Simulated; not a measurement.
Terminations of the (113) surface of germanium, measured from the surface '1 pair of surface atoms bonded, H on every dangling bond'. Atoms come from or go to: B: alpha boron, C: graphite, Cl: ½ Cl2(g), F: ½ F2(g), Ge: germanium, H: ½ H2(g), P: black phosphorus, Si: silicon. ΔE is the energy of forming the row's surface from that one (negative: more stable at these reservoirs); the vacuum level's shift is aligned on the shared bottom. No zero-point or thermal terms. "Bonds formed" counts atoms that came within bonding distance as the slab relaxed, which can include lattice neighbours that merely started too far apart for a smaller atom. A one-bond Ge is one that the cut leaves with one dangling bond. These are constructed structures in small cells; real faces may alloy, dewet or reconstruct in larger ones, and not all known structures of the face are among them. Slabs of about 14 Å with all that they carry, Fermi-Dirac smearing of 0.025 eV. Bottom of the slabs: built like the top, H on every dangling bond, free. Relaxed from the named starts with such symmetry as they have, on meshes of like density; energies extrapolated to zero smearing; no spin-orbit coupling, no U. Spin-polarised runs, if any, are marked in brackets, and their order is one that fits the cell; the others ran without spin. Where a second, spin-polarised start was run, the lower counts. A dash marks a value that is undefined for that row (no clear gap, or no work function of a gapped slab) or was not read reliably on its mesh.

Method: PBE (plane waves to 420 eV, PAW).

```tsv
surface	atoms added per 1x1	ΔE per 1x1 (eV)	slab gap (eV)	shift of the vacuum level (eV)	work function (eV)
1 pair of surface atoms bonded, CH3 on every dangling bond (like top atoms buckled by 0.5 Å)	+2 C, +4 H	-1.45	0.75	-0.80	–
1 pair of surface atoms bonded, C on one of 4 surface atoms, H on every dangling bond (1 C–Ge bonds formed)	+0.5 C, -0.5 Ge	0.58	0.58	-0.08	–
1 pair of surface atoms bonded, H on all but both atoms of one pair (paired Ge at depth 0.0 Å)	-1 H	0.53	0.40	0.01	–
1 pair of surface atoms bonded, Cl on a one-bond Ge at depth 0.4 Å, H on the other 3 dangling bonds	+0.5 Cl, -0.5 H	…	0.73	0.59	–
1 pair of surface atoms bonded, B on one of 4 atoms under the surface, no caps (1 Ge–Ge bonds formed) [spin start, no net moment]	+0.5 B, -0.5 Ge, -2 H	1.49	–	0.06	4.71
1 pair of surface atoms bonded, C on one of 4 surface atoms, Cl on every dangling bond (1 C–Ge bonds formed; like top atoms buckled by 0.3 Å)	+0.5 C, +2 Cl, -0.5 Ge, -2 H	-1.53	0.58	1.53	–
1 pair of surface atoms bonded, P on one of 4 atoms under the surface, H on every dangling bond [spin start, no net moment]	-0.5 Ge, +0.5 P	0.29	–	-0.22	3.62
1 pair of surface atoms bonded, B on one of 4 surface atoms, no caps (1 B–Ge bonds formed) [spin start, no net moment]	+0.5 B, -0.5 Ge, -2 H	1.47	–	0.01	4.52
1 pair of surface atoms bonded, C on one of 4 atoms under the surface, Cl on every dangling bond (1 C–Ge bonds formed; like top atoms buckled by 0.6 Å)	+0.5 C, +2 Cl, -0.5 Ge, -2 H	-1.52	0.46	1.66	–
1 pair of surface atoms bonded, Si on all surface atoms, H on every dangling bond	-2 Ge, +2 Si	-0.15	0.76	-0.02	–
1 pair of surface atoms bonded, one Cl, on a paired Ge at depth 0.0 Å [spin, 0.9 μB a cell]	+0.5 Cl, -2 H	-0.02	–	0.80	5.28
1 pair of surface atoms bonded, F on every dangling bond	+2 F, -2 H	…	0.75	2.36	–
```

Problem. Fill in the missing entries.

Solution. 
- 1 pair of surface atoms bonded, Cl on a one-bond Ge at depth 0.4 Å, H on the other 3 dangling bonds, ΔE per 1x1 (eV): -0.76
- 1 pair of surface atoms bonded, F on every dangling bond, ΔE per 1x1 (eV): -5.91
